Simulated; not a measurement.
A user runs the unnamed code on MnS (Fm-3m, 4 atoms in the cell) and asks whether the run is sound. The aim is a self-consistent single point with DFT, PBEsol, plane waves, PAW files made with PBE.

Cell that was meant: a = 6.5050 Å, b = 6.5050 Å, c = 6.5050 Å, α = 33.56°, β = 33.56°, γ = 33.56°.

Part of the input:

Unnamed-code input:
```yaml
magnetization:
  spin_polarized: true
scf:
  occupations: { method: gaussian, width: 0.68 }
output:
  forces: true
  eigenvalues: true
```

Output (repeated stretches shortened):

```
WARN basis.ecutwfc = 420 eV, the default
WARN dft: RAYON_NUM_THREADS=1 ignored (pool sized by the plan → 1); use --threads N
   [... lines left out ...]
Starting magnetic order: antiferromagnet; a translation exchanges its spin sublattices: spin-degenerate at every k-point
Initial wavefunctions: pseudopotential atomic-orbital guess
Eigensolver: davidson
Functional: x = pbesol(κ = 0.804, μ = 0.12345679012345678), c = pbesol(β = 0.046)
the translation (0.5, 0.5, 0.5) carries every atom to within crystal.symmetry.tolerance of an atom of its element with the starting moment reversed, but both …
SCF iter   1: F=—  HF=-9508.719216 eV  |F-HF|=—  |Δ(HF+E_count)|=         —  Δρ=4.53e-2 (↑4.53e-2 ↓4.53e-2)  dr2=4.62e0  dr2_m=1.64e-1  M=0.000 μB ∫|m|=8.852 μB  β_m=0.30  ethr=3.10e-3  ⟨swp⟩=6.4  Hψ=5146  notcnv=0
Mixer restart at iter 1: flushing history
all-band conjugate gradients solve this SCF's bands
preconditioner: auto → Kerker (q_TF=auto, 2.477 Å⁻¹)
   [... lines left out ...]
SCF iter   9: F=—  HF=-9508.836285 eV  |F-HF|=—  |Δ(HF+E_count)|=   4.59e-7  Δρ=6.05e-6 (↑6.05e-6 ↓4.94e-6)  dr2=4.54e-8  dr2_m=5.92e-9  M=-0.000 μB ∫|m|=8.917 μB  β_m=0.89  ethr=3.67e-9  ⟨swp⟩=2.3  Hψ=1823  notcnv=0  defer=60
SCF iter  10: F=-9508.836285 eV  HF=-9508.836285 eV  |F-HF|=1.23e-9  |Δ(HF+E_count)|=   5.14e-8  Δρ=7.48e-7 (↑7.48e-7 ↓7.15e-7)  dr2=8.19e-10  dr2_m=6.90e-11  M=0.000 μB ∫|m|=8.917 μB  ethr=1.08e-10  ⟨swp⟩=8.6  Hψ=5792  notcnv=0
SCF 1 converged in 10 iterations: F = -9508.836285 eV  dr2 = 8.19e-10
Magnetization: 0.0000 μB (21.0000 up, 21.0000 down)
Absolute magnetization: 8.9192 μB (∫|ρ↑−ρ↓|, with the PAW one-centre terms)
Spin contamination: 4.5911 ħ² per cell (⟨S²⟩ above its minimum at these occupations)
Per-site moments (μB) at R_I (Å): [(4.180137279191721, 1.0954659374999998), (-4.180137215817596, 1.0954659375), (6.243430156864302e-8, 1.0954659375), (6.243430097183046e-8, 1.0954659374999998)]
Free energy (F): -9508.836285 eV
Internal energy: -9508.655759 eV  (E = F + TS)
E sigma→0 (E₀):  -9508.746022 eV
Entropy (-TS):   -0.180526 eV (-45.131 meV/atom)
Fermi energy:    9.173423 eV
--- Forces (eV/Å), atoms counted from 1 ---
  atom   1  Mn     0.00000000     0.00000000     0.00000000
   [... lines left out ...]
  atom   4  S      0.00000122     0.00000122     0.00000122
--- Stress (GPa, compression-positive) ---
      -10.525106      -0.176511      -0.176511
       -0.176511     -10.525106      -0.176511
       -0.176511      -0.176511     -10.525106
  P = ⅓ Tr σ = -10.5251 GPa (-105.251 kbar)
  The stress holds the Pulay correction. Without it, at fixed plane waves, as pw.x and ABINIT print it: P = -10.5931 GPa
```

Question: Is this run sound? If not, what is wrong?

Answer: The run is not sound. The fault is a smearing width that is far too large. A width of many tenths of an electronvolt moves electrons far across the Fermi level or the gap, and the free energy and its derivatives carry a large smearing term. To fix it, use a width small against the gap or band features. The run converged in 10 iterations without an error; against the sound input the free energy drops by 8.4 meV/atom and the pressure goes from -10.10 to -10.53 GPa.

The sound input it was made from differs as follows (other fixes are possible):
```diff
-  occupations: { method: gaussian, width: 0.68 }
+  occupations: { method: gaussian, width: 0.05 }
```

With that input, the run converged in 10 iterations: free energy E − TS (on the zero of these files) -9508.8027 eV; top of the valence band (on the code's own zero) 8.77 eV; gap on the k-point mesh 1.07 eV; pressure -10.10 GPa; size of the cell's spin moment 0.00 μB (DFT, PBEsol, plane waves, PAW files made with PBE).

On the sound input: the starting cell has typed, rounded lattice constants, without a prior relaxation at this level. Its lattice was rescaled by a random factor within 2.5 % of one. The magnetic order is the one reached from the typed start; others were not searched systematically. With a pressure of about -10 GPa the cell is away from its equilibrium volume at this level. The unnamed code's pressure includes its estimate of the finite-basis (Pulay) stress.
